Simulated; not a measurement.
ZnO under load (space group P6_3mc), r2SCAN with spin-orbit coupling, rigid bands. Condition of this run: hydrostatic pressure of 8.8 GPa (compression positive) (the target of the relaxation). Band gap 1.30 eV, N_c = 2.53e18 cm⁻³ and N_v = 6.69e19 cm⁻³ at 300 K, conductivity masses along z (a = (3.17, 0.00, 0.00) Å; b = (-1.59, 2.75, 0.00) Å; c = (0.00, 0.00, 5.12) Å) of 0.215 mₑ (electrons) and 2.74 mₑ (holes). Take k_BT = 0.02585 eV.

Question: What thermal injection velocity √(2k_BT/πm) limits a ballistic channel along the direction named?

Answer: 1.16e7 cm/s for electrons and 3.25e6 cm/s for holes, a ratio of √(m_h/m_e) = 3.57, for dilute carriers.

Question: What built-in voltage has an abrupt junction with N_A = 1e17 and N_D = 1e17 cm⁻³, all dopants ionised?

Answer: V_bi = E_g/e − (k_BT/e) ln(N_c N_v/(N_A N_D)) = 1.30 − 0.02585 × 9.74 = 1.05 V, for the computed gap.

Question: Find the intrinsic carrier density and the intrinsic Fermi level.

Answer: n_i = √(N_c N_v) exp(−E_g/2k_BT) = 1.30e19 × exp(−25.14) = 1.6e8 cm⁻³. The level lies (k_BT/2) ln(N_v/N_c) = 42 meV from mid-gap (positive towards the conduction band). Each 0.1 eV added to the gap lowers n_i by a factor of 6.9.

Rigid bands with the computed gap; masses take one relaxation time for all states. Geometry: cell and atoms relaxed with PBEsol.
